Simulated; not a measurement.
We consider TiAu in its cubic CsCl-type high-temperature phase (Pm-3m, No. 221, 2 atoms in the cell; start mp-11259), described by r²SCAN (plane waves, PAW).

Settings: plane-wave cutoff 560 eV, 16×16×16 k mesh, Fermi–Dirac smearing 0.05 eV, ferromagnetic order (1.2 μB per cell at the end of the run), scalar-relativistic PAW data made under PBE.

Cell (relaxed at this level):

```cif
data_AuTi
_chemical_formula_sum 'Ti1 Au1'
_space_group_name_H-M_alt 'P 1'
_space_group_IT_number 1
_cell_length_a 3.25751
_cell_length_b 3.25751
_cell_length_c 3.25751
_cell_angle_alpha 90.000
_cell_angle_beta 90.000
_cell_angle_gamma 90.000
loop_
_space_group_symop_operation_xyz
  'x, y, z'
loop_
_atom_site_label
_atom_site_type_symbol
_atom_site_fract_x
_atom_site_fract_y
_atom_site_fract_z
_atom_site_occupancy
Ti1 Ti 0.50000 0.50000 0.50000 1
Au1 Au 0.00000 0.00000 0.00000 1
```

Problem. Estimate the bulk modulus that the calculation returns.

Solution. 
bulk modulus: 145 GPa

The run finds no gap.

Note: the magnetic order was assumed, not searched for or taken from measurement; the bulk modulus is −V dP/dV from two relaxed cells at ±2 % in volume; the relaxation could not lower the start's symmetry, so the cell can be a saddle point above a distorted one.

Spin–orbit coupling is not included; it can shift volumes and moduli of such heavy elements.

The computed numbers hold no vibrational or temperature effects.

Cost on a shared machine: around 5 core-minutes (rough).

A start named mp-… is a Materials Project structure, which need not be a measured phase.
